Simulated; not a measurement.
Consider AlAs in the zinc blende structure (space group F-43m, No. 216; a = 5.674 Å).

The change: full substitution As → N; the structure is relaxed again.

Levels (PAW, earlier PAW set): PBEsol (420 eV, no spin-orbit coupling); PBEsol+SOC (420 eV, with spin-orbit coupling).

The geometry is relaxed with PBEsol.

| Item | Result |
|---|---|
| PBEsol gap character | indirect, Γ → X |
| PBEsol lowest conduction level above the VBM at special points | X 3.19 eV; Γ 4.06 eV; U 5.04 eV; K 5.04 eV |
| PBEsol pressure | 0.00 GPa |

Task: Predict the valence-band top at Γ, gap character, lowest conduction level above the VBM at special points and pressure from PBEsol+SOC.

Result: The valence-band top at Γ (three highest Kramers pairs, from the VBM) is 0.00, 0.00, -0.02 eV; the gap character stays indirect, Γ → X; the lowest conduction level above the VBM at special points goes from X 3.19 eV; Γ 4.06 eV; U 5.04 eV; K 5.04 eV to X 3.19 eV; Γ 4.05 eV; U 5.03 eV; K 5.03 eV; the pressure hardly moves (0.00 GPa against -0.01 GPa).

Single points use the geometry relaxed with PBEsol. Differences between runs with and without spin-orbit coupling are approximate. No phonon test of stability was made. This is not the structure that AlN has at room temperature and ambient pressure.
